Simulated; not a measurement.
Starting geometry of a relaxation of a model of amorphous Ti42O96 on silicon (001), as an ab initio quench left it, thermal displacements included (the thermostat lags, so the frame can be far hotter than the set 300 K). It is a model cell: composition and starting density were chosen by hand.

```
CELL_PARAMETERS angstrom
     11.60360     0.00000     0.00000
      0.00000    11.60360     0.00000
      0.00000     0.00000    22.73849
ATOMIC_POSITIONS crystal
  Si 0.16717 0.23730 0.99632
  Si 0.18869 0.52571 0.02943
  Si 0.22472 0.84930 0.01059
  Si 0.55226 0.09419 0.00094
  Si 0.53780 0.47875 0.02264
  Si 0.49647 0.78966 0.99898
  Si 0.80053 0.14058 0.01469
  Si 0.82080 0.48574 0.02553
  Si 0.77206 0.81694 0.02236
  Si 0.17317 0.00623 0.06987
  Si 0.15239 0.34544 0.07689
  Si 0.16945 0.70160 0.07440
  Si 0.50513 0.98882 0.07474
  Si 0.49053 0.31620 0.07569
  Si 0.49886 0.67363 0.07524
  Si 0.83558 0.97441 0.07109
  Si 0.83661 0.31375 0.07339
  Si 0.83412 0.64949 0.07467
  Si 0.00000 0.00000 0.13347
  Si 0.00000 0.33334 0.13347
  Si 0.00000 0.66669 0.13347
  Si 0.33334 0.00000 0.13347
  Si 0.33334 0.33334 0.13347
  Si 0.33334 0.66669 0.13347
  Si 0.66669 0.00000 0.13347
  Si 0.66669 0.33334 0.13347
  Si 0.66669 0.66669 0.13347
  Si 0.00000 0.16667 0.19359
  Si 0.00000 0.50002 0.19359
  Si 0.00000 0.83336 0.19359
  Si 0.33334 0.16667 0.19359
  Si 0.33334 0.50002 0.19359
  Si 0.33334 0.83336 0.19359
  Si 0.66669 0.16667 0.19359
  Si 0.66669 0.50002 0.19359
  Si 0.66669 0.83336 0.19359
  Si 0.16667 0.16667 0.25375
  Si 0.16667 0.50002 0.25375
  Si 0.16667 0.83336 0.25375
  Si 0.50002 0.16667 0.25375
  Si 0.50002 0.50002 0.25375
  Si 0.50002 0.83336 0.25375
  Si 0.83336 0.16667 0.25375
  Si 0.83336 0.50002 0.25375
  Si 0.83336 0.83336 0.25375
  Si 0.14719 0.00326 0.31583
  Si 0.20211 0.33015 0.31419
  Si 0.13607 0.66213 0.31500
  Si 0.47851 0.99521 0.31102
  Si 0.53544 0.33559 0.30853
  Si 0.47163 0.66739 0.30911
  Si 0.81125 0.99372 0.30887
  Si 0.86089 0.33434 0.30853
  Si 0.80519 0.66421 0.30775
  Si 0.97798 0.97287 0.36592
  Si 0.03205 0.33578 0.36697
  Si 0.96464 0.68444 0.36534
  Si 0.30730 0.99514 0.37247
  Si 0.40979 0.28307 0.38242
  Si 0.30878 0.69648 0.37267
  Si 0.64234 0.02282 0.36546
  Si 0.70088 0.29909 0.36335
  Si 0.62721 0.67828 0.36581
  Ti 0.20487 0.32881 0.58772
  Ti 0.12802 0.90556 0.76736
  Ti 0.25792 0.50837 0.80301
  Ti 0.65380 0.46730 0.90395
  Ti 0.39039 0.76333 0.74929
  Ti 0.40328 0.27618 0.50501
  Ti 0.79194 0.94372 0.78899
  Ti 0.54524 0.18337 0.69461
  Ti 0.80685 0.44502 0.57350
  Ti 0.06405 0.53818 0.58296
  Ti 0.01385 0.49920 0.90889
  Ti 0.91335 0.54249 0.46411
  Ti 0.88582 0.96296 0.68976
  Ti 0.13094 0.13303 0.87640
  Ti 0.59895 0.83911 0.49948
  Ti 0.98154 0.26886 0.65620
  Ti 0.21679 0.17716 0.43697
  Ti 0.98273 0.80658 0.59736
  Ti 0.84787 0.24451 0.88239
  Ti 0.52916 0.82389 0.85742
  Ti 0.63013 0.27064 0.82368
  Ti 0.37489 0.58246 0.92133
  Ti 0.74558 0.97148 0.90399
  Ti 0.57864 0.89932 0.67452
  Ti 0.22853 0.81981 0.87492
  Ti 0.37274 0.22589 0.90582
  Ti 0.07025 0.33748 0.80560
  Ti 0.79493 0.00372 0.48587
  Ti 0.17215 0.04219 0.63662
  Ti 0.43902 0.01409 0.57874
  Ti 0.64149 0.24462 0.48775
  Ti 0.34666 0.57272 0.51362
  Ti 0.01909 0.78753 0.46931
  Ti 0.87494 0.17575 0.77101
  Ti 0.30130 0.87663 0.49416
  Ti 0.34499 0.02039 0.72592
  Ti 0.84336 0.71124 0.89247
  Ti 0.61458 0.56673 0.47285
  Ti 0.53066 0.42344 0.59890
  Ti 0.65588 0.59022 0.79770
  Ti 0.47953 0.70413 0.60594
  Ti 0.76042 0.63667 0.65434
  O  0.11444 0.48125 0.84546
  O  0.28168 0.10454 0.90472
  O  0.88725 0.57158 0.60746
  O  0.96170 0.36046 0.87898
  O  0.56357 0.68387 0.52862
  O  0.65376 0.19358 0.74826
  O  0.06555 0.19738 0.94992
  O  0.68513 0.48053 0.00011
  O  0.32030 0.55613 0.99274
  O  0.18953 0.25821 0.83943
  O  0.40900 0.56332 0.60308
  O  0.33420 0.03940 0.64956
  O  0.63801 0.73475 0.43096
  O  0.67556 0.95749 0.42809
  O  0.54676 0.70479 0.79397
  O  0.36497 0.85787 0.00127
  O  0.85211 0.81046 0.95681
  O  0.75487 0.60680 0.73661
  O  0.42204 0.15920 0.74295
  O  0.85913 0.78233 0.64663
  O  0.00991 0.46400 0.40255
  O  0.07478 0.23389 0.41804
  O  0.45546 0.17907 0.96628
  O  0.50912 0.49678 0.95299
  O  0.03418 0.95408 0.62998
  O  0.80016 0.29816 0.80612
  O  0.20400 0.50045 0.53986
  O  0.98018 0.65106 0.50982
  O  0.13479 0.76950 0.81408
  O  0.21744 0.12374 0.03117
  O  0.65625 0.17557 0.02585
  O  0.55693 0.05657 0.64198
  O  0.73157 0.89688 0.53119
  O  0.93905 0.87989 0.52588
  O  0.11459 0.19095 0.62039
  O  0.64749 0.91906 0.83131
  O  0.72434 0.92625 0.70866
  O  0.37787 0.85079 0.83458
  O  0.63629 0.53406 0.39258
  O  0.60283 0.43841 0.81385
  O  0.65137 0.33956 0.54971
  O  0.73691 0.12305 0.51855
  O  0.64339 0.81250 0.98655
  O  0.75646 0.54080 0.50426
  O  0.50470 0.24550 0.43998
  O  0.25758 0.02526 0.44116
  O  0.72164 0.60904 0.87461
  O  0.35051 0.46136 0.86624
  O  0.97740 0.31194 0.73887
  O  0.33122 0.15871 0.37035
  O  0.91469 0.03316 0.43475
  O  0.36542 0.32870 0.58776
  O  0.11120 0.50848 0.97005
  O  0.16233 0.82955 0.95064
  O  0.84613 0.84176 0.84752
  O  0.00271 0.16272 0.82165
  O  0.25536 0.85332 0.73096
  O  0.82961 0.11245 0.94247
  O  0.85577 0.31244 0.61932
  O  0.41888 0.75888 0.67383
  O  0.27584 0.96767 0.55767
  O  0.88086 0.49965 0.95470
  O  0.53951 0.32904 0.66134
  O  0.49023 0.47795 0.50717
  O  0.26717 0.66885 0.88612
  O  0.18335 0.40878 0.75301
  O  0.10538 0.41965 0.63539
  O  0.09395 0.69587 0.60229
  O  0.46212 0.91413 0.49168
  O  0.16490 0.98023 0.83867
  O  0.96963 0.91595 0.75452
  O  0.68651 0.51450 0.62051
  O  0.23620 0.21312 0.51995
  O  0.48942 0.92639 0.73666
  O  0.33612 0.72854 0.53506
  O  0.26750 0.31845 0.96234
  O  0.52686 0.87368 0.59168
  O  0.31826 0.60679 0.43466
  O  0.30843 0.32892 0.42604
  O  0.48613 0.73999 0.92729
  O  0.15925 0.79926 0.48469
  O  0.67577 0.15941 0.36932
  O  0.60442 0.00394 0.95123
  O  0.63309 0.72809 0.65632
  O  0.47992 0.14482 0.53432
  O  0.98721 0.83753 0.38820
  O  0.16730 0.05216 0.72101
  O  0.79067 0.09080 0.83189
  O  0.31996 0.83150 0.39742
  O  0.95944 0.44882 0.52948
  O  0.49015 0.24875 0.85132
  O  0.97013 0.63786 0.88051
  O  0.70902 0.31574 0.91112
  O  0.71535 0.33702 0.43233
  O  0.91413 0.12990 0.68726
  O  0.33965 0.63383 0.76924
```

Method: PBE, scalar-relativistic without spin-orbit coupling (plane waves to 420 eV, PAW). Sampling: the zone centre alone; Fermi-Dirac width 0.05 eV; no spin polarisation. The cell may change along c alone.

Neighbours within Si-Si 2.60 Å, Si-Ti 2.78 Å, Si-O 2.02 Å, Ti-Ti 3.12 Å, Ti-O 2.56 Å, O-O 1.58 Å count as bonded. Two cations that share two anions don't count as bonded, nor two that share one unless they lie closer than Si-Si 2.38 Å, Si-Ti 2.71 Å, Ti-Ti 3.04 Å.

What does the relaxation do?

The energy falls by 87 meV/atom in 35 steps, and the largest force component goes from 3.52 to 0.021 eV/Å. The run converged. The volume changes by +1.8 %, to 3117.5 Å³ (the energy change holds a step of up to some meV/atom where a fresh plane-wave basis is taken at the new cell). Stress components of up to 1.1 GPa stay. Mean coordination at one set of cut-offs (metal atoms count anions alone where O, N, F or Cl are present; crystal and film together): Si 3.95 to 4.00, Ti 5.10 to 5.07, O 2.66 to 2.65. A later run seeded with moments kept them and lay lower, so this end isn't the lowest state found.

How do the atoms move (Å, apart from the cell's own change and a common shift)?


```tsv
atom	dx	dy	dz
Ti92	-0.84	0.52	0.54
Ti75	-0.28	-0.91	0.09
O117	-0.86	0.31	-0.22
Si13	0.03	0.90	0.16
O148	-0.25	0.14	0.75
O164	-0.17	0.50	0.56
Ti73	-0.66	0.24	-0.22
Ti93	-0.66	0.14	0.26
Ti79	0.08	0.69	0.19
O197	0.22	0.28	0.62
O182	-0.64	0.23	0.21
Si15	0.04	-0.70	0.05
O195	-0.40	-0.53	0.14
O133	-0.16	-0.55	-0.36
O173	-0.41	0.21	-0.41
O122	-0.51	0.33	-0.01
O201	-0.56	-0.03	-0.13
O140	-0.16	0.54	0.12
O112	0.38	-0.43	0.06
O111	-0.43	0.37	0.07
O126	-0.20	-0.48	0.20
O190	-0.50	-0.01	0.23
O172	-0.39	0.35	-0.16
O189	-0.25	0.43	-0.23
O124	-0.52	0.00	-0.14
Ti71	-0.43	0.30	0.10
O177	-0.45	0.24	0.03
Si63	0.36	-0.35	-0.07
O165	-0.33	-0.38	-0.08
Si14	0.21	-0.40	0.22
Ti72	-0.33	0.09	0.35
O123	-0.18	0.46	-0.05
Ti64	-0.15	0.37	-0.28
O136	0.19	0.07	-0.44
O121	0.26	-0.27	0.31
O125	-0.21	0.40	-0.16
O192	-0.31	0.09	0.35
O199	0.47	0.02	0.05
O155	0.32	-0.14	0.31
O175	-0.36	-0.21	0.22
O178	-0.28	0.36	-0.03
Ti99	-0.41	0.04	-0.20
O171	0.24	-0.05	0.38
O120	-0.39	0.04	-0.22
O147	0.34	0.13	-0.27
O137	-0.25	0.33	0.17
O107	0.23	-0.24	-0.30
Si6	0.06	-0.42	0.14
Ti78	0.10	0.02	-0.43
O157	-0.19	0.40	-0.03
Si61	0.42	-0.02	-0.14
Ti81	-0.25	0.31	-0.18
O145	0.15	0.33	0.25
O168	-0.36	0.24	0.03
O179	-0.40	-0.06	-0.14
O129	0.10	-0.40	-0.11
O127	0.25	-0.21	-0.26
Ti96	-0.03	-0.41	-0.07
Si5	-0.02	-0.41	-0.03
O158	-0.25	-0.26	0.19
O174	0.05	-0.17	-0.37
Ti65	-0.33	-0.11	0.22
Si48	0.36	0.10	-0.16
O141	0.01	-0.36	0.19
Ti105	-0.24	0.32	0.05
Si4	0.19	-0.02	-0.35
O181	0.22	-0.33	-0.05
Si59	0.23	-0.15	0.28
O186	0.04	-0.22	-0.33
Ti87	-0.22	0.32	-0.03
O142	-0.20	0.33	0.01
Si57	0.38	0.03	-0.07
O185	0.10	-0.33	0.17
O139	-0.11	-0.12	-0.35
Si1	0.30	-0.23	0.04
Si52	0.27	-0.08	-0.25
Ti84	0.03	0.37	-0.02
O167	-0.37	0.03	-0.04
Ti66	-0.13	0.20	0.29
O128	0.22	-0.09	-0.28
O188	0.24	-0.02	-0.28
O150	0.21	0.09	0.29
O176	-0.28	-0.15	-0.18
O108	-0.24	0.25	0.12
O135	0.28	-0.23	0.05
O159	0.35	0.06	0.03
Ti103	-0.13	0.32	0.06
Ti94	0.32	0.11	0.08
Ti83	-0.07	-0.34	-0.03
O115	0.19	-0.03	0.28
O166	-0.04	-0.14	-0.31
O114	-0.03	-0.32	-0.07
Si53	0.25	-0.21	-0.04
O119	0.28	-0.08	-0.14
Si11	0.31	-0.06	0.04
Si3	0.20	-0.18	0.18
Si43	0.24	-0.11	-0.18
Si54	0.31	-0.06	-0.03
O187	0.20	-0.02	0.25
O198	0.16	0.13	-0.23
O143	-0.18	-0.17	0.19
Si12	0.11	-0.29	0.05
Ti90	0.24	0.01	0.20
Si45	0.00	-0.15	-0.27
Si10	0.27	-0.13	0.08
O183	0.23	0.19	-0.05
O116	0.13	0.08	-0.26
O152	0.21	0.22	-0.02
O138	-0.24	0.15	-0.08
Ti76	-0.23	0.13	-0.14
O156	0.17	-0.03	-0.24
O110	0.14	0.24	-0.08
Ti67	0.22	0.14	0.14
Ti97	0.28	-0.09	-0.03
Ti77	0.20	-0.20	0.07
Ti68	-0.26	-0.04	-0.13
O184	0.19	-0.03	0.21
Ti69	-0.16	0.04	0.23
O193	0.19	-0.20	0.03
O160	0.23	0.15	0.07
Ti91	0.22	-0.12	-0.14
O154	0.25	0.01	0.12
Si47	0.14	0.18	-0.16
Ti100	0.11	0.23	0.11
O162	-0.18	0.18	0.09
O118	0.19	-0.12	-0.15
Si19	0.16	-0.04	-0.21
Ti98	0.04	-0.15	-0.21
Ti102	-0.24	0.09	-0.06
O131	0.01	-0.23	-0.11
Ti104	-0.06	0.23	-0.10
Si49	0.24	-0.04	0.08
Si28	0.19	-0.06	-0.16
Si51	0.25	0.00	0.00
Ti85	0.11	-0.23	-0.03
Si60	0.24	-0.01	-0.04
Si56	0.23	-0.10	-0.02
O106	-0.19	0.14	0.06
O170	0.00	-0.24	0.01
Si62	0.24	-0.04	0.04
Ti86	0.15	-0.05	-0.19
O161	0.06	0.08	0.22
Si2	0.08	-0.20	-0.09
O163	0.21	0.10	0.02
O113	-0.10	-0.10	0.17
O194	0.09	0.06	-0.19
Si22	0.19	0.02	0.12
O134	-0.20	-0.09	0.02
Si58	0.19	-0.09	-0.05
Ti74	-0.13	0.05	0.16
Ti80	0.13	-0.01	0.17
O130	-0.17	0.10	-0.08
O169	-0.08	0.10	-0.17
Si16	-0.02	0.20	0.07
Si44	0.15	-0.13	-0.04
Si50	0.05	-0.04	0.19
Si26	0.16	-0.10	0.07
O151	-0.01	-0.17	-0.10
Si23	0.10	-0.10	0.14
O149	-0.12	-0.15	0.03
Si31	0.08	-0.04	0.17
Ti88	-0.09	-0.16	-0.02
O153	0.15	0.01	-0.12
Si7	0.13	0.13	-0.05
Si27	0.01	-0.18	0.04
Si46	0.15	-0.01	-0.11
Si36	-0.03	-0.06	-0.17
Si24	0.10	-0.12	0.08
Si34	0.14	-0.03	0.10
Si35	0.09	-0.12	0.09
Si17	0.17	0.04	0.00
Si40	0.13	-0.03	0.09
O144	0.02	-0.12	0.11
Si30	0.08	0.01	-0.13
Si9	-0.08	0.11	0.07
Si33	0.15	-0.04	-0.03
O200	0.15	0.01	-0.01
O132	-0.07	0.06	-0.12
Ti89	0.01	-0.04	-0.14
Ti95	-0.10	0.10	-0.01
O180	0.12	0.06	0.03
Si39	0.06	0.04	-0.12
Si20	0.14	0.01	0.00
O146	-0.01	0.02	0.13
Ti82	0.07	-0.10	-0.06
Ti101	-0.05	0.11	0.05
Si29	0.06	0.05	-0.10
Si18	-0.02	0.12	0.00
Si21	0.06	0.05	-0.10
O109	-0.01	-0.07	0.10
Si32	0.05	-0.08	0.07
O196	0.07	0.07	-0.05
Si41	0.05	-0.08	0.06
Si42	0.09	-0.02	-0.05
Si25	0.05	0.08	0.04
Ti70	-0.01	-0.07	-0.07
Si37	0.04	0.08	0.02
O191	0.00	-0.09	0.00
Si38	0.03	0.03	-0.08
Si8	-0.05	0.02	-0.06
Si55	0.05	-0.03	-0.01
```
